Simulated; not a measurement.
# Element substitutions in Bi

Take Bi in the A7 type structure (space group R-3m, No. 166; a = 4.473 Å, c = 11.280 Å (hexagonal axes)) as the base.

Each row replaces one element on all its sites; cell and atoms are relaxed.

All numbers come from PBEsol-D3(BJ), PAW, 420 eV (no spin-orbit coupling).

```json
[
 {"variant": "base", "space group": "R-3m (No. 166)", "shortest interatomic distance": "3.062 Å"},
 {"variant": "Bi → Rh", "space group": "Pm-3m (No. 221)", "shortest interatomic distance": "2.478 Å"},
 {"variant": "Bi → P", "space group": "R-3m (No. 166)", "shortest interatomic distance": "2.326 Å"},
 {"variant": "Bi → B", "space group": "R-3m (No. 166)", "shortest interatomic distance": "1.867 Å"},
 {"variant": "Bi → Os", "space group": "Im-3m (No. 229)", "shortest interatomic distance": "2.635 Å"}
]
```

No phonon test of stability was made. As relaxed here, Rh and Os are hypothetical phases, not in the database extracts checked. For P in this form, whether it has been made was not checked. All final runs are without spin polarisation. Rh, Os and B all left the A7 type on relaxing: Rh became simple cubic, Os body-centred cubic, and B a rhombohedral lattice with one atom per primitive cell (still R-3m), which is not boron's structure at ambient conditions. Rh has a high density of states at the Fermi level and may be magnetic at this level. The program warned that a D3 coordination switch lies within reach, so dispersion energies are less smooth here. This is not the structure that P has at room temperature and ambient pressure.
